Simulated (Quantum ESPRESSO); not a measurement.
# Quantum ESPRESSO run on La₂SnS₅ (Pbam, 16 atoms in the cell): self-consistent single point

Level of theory: PBEsol, GBRV 1.5 ultrasoft (PBESOL) pseudopotentials (plane waves; Quantum ESPRESSO).

Input as run:

```fortran
&CONTROL
  calculation = 'scf'
  prefix = 'pwscf'
  outdir = './out'
  pseudo_dir = './'
  tprnfor = .true.
  tstress = .true.
/
&SYSTEM
  ibrav = 0
  nat = 16
  ntyp = 3
  ecutwfc = 40
  ecutrho = 200
  occupations = 'smearing'
  smearing = 'mp'
  degauss = 0.0073499
/
&ELECTRONS
  conv_thr = 1.0e-11
  mixing_beta = 0.3
/
ATOMIC_SPECIES
La   138.9055  la_pbesol_v1.uspp.F.UPF
Sn   118.7100  sn_pbesol_v1.4.uspp.F.UPF
S     32.0600  s_pbesol_v1.4.uspp.F.UPF
ATOMIC_POSITIONS {crystal}
La    0.57506000    0.16886000    0.50000000
La    0.42494000    0.83114000    0.50000000
La    0.07506000    0.33114000    0.50000000
La    0.92494000    0.66886000    0.50000000
Sn    0.50000000    0.50000000    0.00000000
Sn    0.00000000    0.00000000    0.00000000
S     0.68724000    0.43069000    0.50000000
S     0.31276000    0.56931000    0.50000000
S     0.18724000    0.06931000    0.50000000
S     0.81276000    0.93069000    0.50000000
S     0.85766000    0.20156000    0.00000000
S     0.14234000    0.79844000    0.00000000
S     0.35766000    0.29844000    0.00000000
S     0.64234000    0.70156000    0.00000000
S     0.50000000    0.00000000    0.00000000
S     0.00000000    0.50000000    0.00000000
K_POINTS {automatic}
3 2 7  0 0 0
CELL_PARAMETERS {angstrom}
   8.14836800     0.00000000     0.00000000
   0.00000000    11.56754200     0.00000000
   0.00000000     0.00000000     4.10177100
```

Output (repeated stretches shortened):

```
     Message from routine setup:
     using ibrav=0 with symmetry is DISCOURAGED, use correct ibrav instead
     G-vector sticks info
     --------------------
     sticks:   dense  smooth     PW     G-vecs:    dense   smooth      PW
     Sum        5367    4269   1219               124661    89151   13443

     bravais-lattice index     =            0
     lattice parameter (alat)  =      15.3982  a.u.
     unit-cell volume          =    2609.0340 (a.u.)^3
     number of atoms/cell      =           16
     number of atomic types    =            3
     number of electrons       =       132.00
     number of Kohn-Sham states=           79
     kinetic-energy cutoff     =      40.0000  Ry
     charge density cutoff     =     200.0000  Ry
     scf convergence threshold =      1.0E-11
     mixing beta               =       0.3000
     number of iterations used =            8  plain     mixing
     Exchange-correlation= SLA  PW   PSX  PSC
                           (   1   4  10   8   0   0   0)

     crystal axes: (cart. coord. in units of alat)
               a(1) = (   1.000000   0.000000   0.000000 )
               a(2) = (   0.000000   1.419615   0.000000 )
               a(3) = (   0.000000   0.000000   0.503386 )

     reciprocal axes: (cart. coord. in units 2 pi/alat)
               b(1) = (  1.000000  0.000000  0.000000 )
               b(2) = (  0.000000  0.704417  0.000000 )
               b(3) = (  0.000000  0.000000  1.986549 )

     ./la_pbesol_v1.uspp.F.UPF
     Pseudo is Ultrasoft + core correction, Zval = 11.0
     Using radial grid of  995 points,  8 beta functions with:
     Q(r) pseudized with  8 coefficients,  rinner =    1.700   1.700   1.700
                                                       1.700   1.700   1.700
                                                       1.700

     ./sn_pbesol_v1.4.uspp.F.UPF
     Pseudo is Ultrasoft + core correction, Zval = 14.0
   [... lines left out ...]
        k(    5) = (   0.0000000  -0.3522083   0.0000000), wk =   0.0476190
        k(    6) = (   0.0000000  -0.3522083   0.2837927), wk =   0.0952381
        k(    7) = (   0.0000000  -0.3522083   0.5675854), wk =   0.0952381
        k(    8) = (   0.0000000  -0.3522083   0.8513780), wk =   0.0952381
        k(    9) = (   0.3333333   0.0000000   0.0000000), wk =   0.0952381
        k(   10) = (   0.3333333   0.0000000   0.2837927), wk =   0.1904762
        k(   11) = (   0.3333333   0.0000000   0.5675854), wk =   0.1904762
        k(   12) = (   0.3333333   0.0000000   0.8513780), wk =   0.1904762
        k(   13) = (   0.3333333  -0.3522083   0.0000000), wk =   0.0952381
        k(   14) = (   0.3333333  -0.3522083   0.2837927), wk =   0.1904762
        k(   15) = (   0.3333333  -0.3522083   0.5675854), wk =   0.1904762
        k(   16) = (   0.3333333  -0.3522083   0.8513780), wk =   0.1904762

     Dense  grid:   124661 G-vectors     FFT dimensions: (  72, 100,  36)

     Smooth grid:    89151 G-vectors     FFT dimensions: (  64,  90,  32)

     Initial potential from superposition of free atoms

     starting charge     129.8820, renormalised to     132.0000

     negative rho (up, down):  3.115E-01 0.000E+00
     Self-consistent Calculation

     iteration #  1     ecut=    40.00 Ry     beta= 0.30
     Davidson diagonalization with overlap
     ethr =  1.00E-02,  avg # of iterations =  2.0

     Threshold (ethr) on eigenvalues was too large:
     Diagonalizing with lowered threshold

     Davidson diagonalization with overlap
     ethr =  7.25E-04,  avg # of iterations =  2.0

     negative rho (up, down):  2.993E-01 0.000E+00

     WARNING: integrated charge=   132.00016211, expected=   132.00000000

     total energy              =    -968.39919128 Ry
     estimated scf accuracy    <       0.93963982 Ry

     iteration #  2     ecut=    40.00 Ry     beta= 0.30
     Davidson diagonalization with overlap
     ethr =  7.12E-04,  avg # of iterations =  2.1

     negative rho (up, down):  2.802E-01 0.000E+00

     WARNING: integrated charge=   132.00009165, expected=   132.00000000

     total energy              =    -968.44732126 Ry
     estimated scf accuracy    <       0.15024587 Ry

     iteration #  3     ecut=    40.00 Ry     beta= 0.30
     Davidson diagonalization with overlap
     ethr =  1.14E-04,  avg # of iterations =  6.8

     negative rho (up, down):  2.622E-01 0.000E+00

     WARNING: integrated charge=   132.00007843, expected=   132.00000000

     total energy              =    -968.49641495 Ry
     estimated scf accuracy    <       0.06175981 Ry

   [... 14 blocks of this kind left out ...]

     iteration # 18     ecut=    40.00 Ry     beta= 0.30
     Davidson diagonalization with overlap
     ethr =  1.00E-13,  avg # of iterations =  6.0

     negative rho (up, down):  2.267E-01 0.000E+00

     total energy              =    -968.50196787 Ry
     estimated scf accuracy    <          1.3E-11 Ry

     iteration # 19     ecut=    40.00 Ry     beta= 0.30
     Davidson diagonalization with overlap
     ethr =  1.00E-13,  avg # of iterations =  1.5

     negative rho (up, down):  2.267E-01 0.000E+00
     End of self-consistent calculation

          k = 0.0000 0.0000 0.0000 ( 11113 PWs)   bands (ev):

   -23.9911 -23.9824 -23.9771 -23.9686 -12.9985 -12.9983 -12.9654 -12.9654
   -12.9494 -12.9494 -12.9446 -12.9446 -12.9098 -12.9098  -7.9841  -7.9535
    -7.8808  -7.8372  -7.6567  -7.5788  -7.5728  -7.5689  -7.5165  -7.4908
    -7.4777  -7.4524  -4.7357  -4.2529  -3.6748  -3.3017  -3.2503  -3.2166
    -3.0026  -2.9972  -2.7202  -2.5890   2.0180   2.5305   4.1105   4.2785
     4.3480   5.0540   5.2161   5.3015   5.5335   5.7438   5.8532   5.9554
     5.9670   6.0349   6.0662   6.0814   6.4158   6.4214   6.5286   6.5304
     6.6840   6.6848   6.9340   7.0737   7.0794   7.1694   7.5312   7.6398
     8.1639   8.3195   8.3812   9.3347   9.4114  10.1927  10.3943  10.4270
    10.7296  10.8004  10.9461  10.9650  10.9763  10.9815  11.0255

          k = 0.0000 0.0000 0.2838 ( 11137 PWs)   bands (ev):

   -23.9861 -23.9777 -23.9724 -23.9640 -12.9965 -12.9963 -12.9705 -12.9705
   -12.9451 -12.9450 -12.9442 -12.9442 -12.9112 -12.9112  -7.9581  -7.9209
    -7.8469  -7.8035  -7.6522  -7.6450  -7.5903  -7.5892  -7.5680  -7.5575
    -7.5537  -7.5344  -4.5807  -4.1719  -3.5828  -3.2757  -3.2293  -3.1867
    -3.0593  -2.9819  -2.7076  -2.6164   1.8740   2.2078   4.2029   4.3763
     4.5703   4.8192   4.9659   5.0861   5.2583   5.5524   5.7097   5.9180
     5.9850   5.9912   6.0254   6.0888   6.2037   6.2535   6.3364   6.4782
     6.6530   6.7118   6.8766   6.9704   7.0108   7.0472   7.2489   7.5791
     8.2588   8.5068   9.0102   9.5920   9.6255  10.3106  10.5318  10.5650
    10.7344  10.9018  10.9610  10.9616  10.9677  10.9737  11.0015

   [... 14 blocks of this kind left out ...]

     the Fermi energy is     8.4952 ev

!    total energy              =    -968.50196787 Ry
     estimated scf accuracy    <          1.6E-12 Ry
     smearing contrib. (-TS)   =       0.00003048 Ry
     internal energy E=F+TS    =    -968.50199835 Ry

     The total energy is F=E-TS. E is the sum of the following terms:
     one-electron contribution =    -149.44373128 Ry
     hartree contribution      =     143.97339091 Ry
   [... lines left out ...]
     atom    5 type  2   force =     0.00000000    0.00000000   -0.00000000
     atom    6 type  2   force =     0.00000000    0.00000000   -0.00000000
     atom    7 type  3   force =    -0.00256220    0.00061995   -0.00000000
     atom    8 type  3   force =     0.00256220   -0.00061995   -0.00000000
     atom    9 type  3   force =    -0.00256220   -0.00061995   -0.00000000
     atom   10 type  3   force =     0.00256220    0.00061995   -0.00000000
     atom   11 type  3   force =     0.00037629    0.00022198   -0.00000000
     atom   12 type  3   force =    -0.00037629   -0.00022198   -0.00000000
     atom   13 type  3   force =     0.00037629   -0.00022198   -0.00000000
     atom   14 type  3   force =    -0.00037629    0.00022198   -0.00000000
     atom   15 type  3   force =     0.00000000    0.00000000    0.00000000
     atom   16 type  3   force =     0.00000000    0.00000000    0.00000000

     Total force =     0.008003     Total SCF correction =     0.000001

     negative rho (up, down):  2.267E-01 0.000E+00
          total   stress  (Ry/bohr**3)                   (kbar)     P=      -66.65
  -0.00044272   0.00000000   0.00000000          -65.13        0.00        0.00
   0.00000000  -0.00045116   0.00000000            0.00      -66.37        0.00
   0.00000000   0.00000000  -0.00046533            0.00        0.00      -68.45

   JOB DONE.
```

The run converged in 19 iterations.

The starting cell comes from a database of computed structures (which also holds hypothetical and non-ambient phases and stackings), without a prior relaxation at this level. Its lattice was rescaled by a random factor within 2.5 % of one. With a pressure of about -7 GPa the cell is away from its equilibrium volume at this level.

Cost on one core of a shared machine: roughly 20 min.
